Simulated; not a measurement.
Input:

Host crystal: rock-salt MgO, with a band gap (PBE, scalar-relativistic without spin-orbit coupling).

End structure of Ag on the 1x1 (100) surface of rock-salt MgO (cut with top plane Mg + O), one in a 2x2 cell, started at the site 'hollow Mg-Mg-O-O':

```yaml
crystal:
  lattice:
    - [6.01553, 0.00000, 0.00000]
    - [0.00000, 6.01553, 0.00000]
    - [0.00000, 0.00000, 25.50000]
  atoms:
    - { symbol: Mg, position: [0.25000, 0.25000, 0.37584] }
    - { symbol: Mg, position: [0.25000, 0.75000, 0.37584] }
    - { symbol: Mg, position: [0.75000, 0.25000, 0.37584] }
    - { symbol: Mg, position: [0.75000, 0.75000, 0.37584] }
    - { symbol: O, position: [0.00000, 0.00000, 0.37390] }
    - { symbol: O, position: [0.00000, 0.50000, 0.37390] }
    - { symbol: O, position: [0.50000, 0.00000, 0.37390] }
    - { symbol: O, position: [0.50000, 0.50000, 0.37390] }
    - { symbol: Mg, position: [0.00000, 0.00000, 0.45809] }
    - { symbol: Mg, position: [0.00000, 0.50000, 0.45809] }
    - { symbol: Mg, position: [0.50000, 0.00000, 0.45809] }
    - { symbol: Mg, position: [0.50000, 0.50000, 0.45809] }
    - { symbol: O, position: [0.25000, 0.25000, 0.45846] }
    - { symbol: O, position: [0.25000, 0.75000, 0.45846] }
    - { symbol: O, position: [0.75000, 0.25000, 0.45846] }
    - { symbol: O, position: [0.75000, 0.75000, 0.45846] }
    - { symbol: Mg, position: [0.24988, 0.25000, 0.54179] }
    - { symbol: Mg, position: [0.25022, 0.75000, 0.54189] }
    - { symbol: Mg, position: [0.75012, 0.25000, 0.54179] }
    - { symbol: Mg, position: [0.74978, 0.75000, 0.54189] }
    - { symbol: O, position: [0.00000, 0.00027, 0.54159] }
    - { symbol: O, position: [0.00000, 0.49973, 0.54159] }
    - { symbol: O, position: [0.50000, 0.00061, 0.54164] }
    - { symbol: O, position: [0.50000, 0.49939, 0.54164] }
    - { symbol: Mg, position: [0.00000, 0.99671, 0.62455] }
    - { symbol: Mg, position: [0.00000, 0.50329, 0.62455] }
    - { symbol: Mg, position: [0.50000, 0.99787, 0.62473] }
    - { symbol: Mg, position: [0.50000, 0.50213, 0.62473] }
    - { symbol: O, position: [0.25106, 0.25000, 0.62632] }
    - { symbol: O, position: [0.25088, 0.75000, 0.62547] }
    - { symbol: O, position: [0.74894, 0.25000, 0.62632] }
    - { symbol: O, position: [0.74912, 0.75000, 0.62547] }
    - { symbol: Ag, position: [0.00000, 0.25000, 0.72476] }
```

Set-up: 33 atoms, 6.4 Å thick at the start under the adsorbate (thin: gaps and levels are the slab's own); mesh 3x3x1; 0.01 eV smearing; dipole correction on; 16 atoms held, the rest relaxed; held to the start's symmetry, so lower structures may exist; spin-polarised, ending with about 0.1 μB a cell, a value that depends on the mesh; orders that need a larger cell were not tried, no spin-orbit, no U, no dispersion correction. The slab shows no gap over 0.04 eV on its mesh. At the end it is bonded to 2 Mg. In PBE this state lies 0.09 eV over the lowest of the starts that converged ('top O').

A negative adsorption energy means that the adsorbate is more stable on the surface than in its reference.

Question: What work function of the top face does PBE give?

Answer: 4.24 eV

Question: What is the computed change of the step from the bottom to the top vacuum level, against the clean slab (PBE)?

Answer: 0.71 eV

Question: What is the computed adsorption energy against an atom of fcc Ag (PBE)?

Answer: 2.28 eV
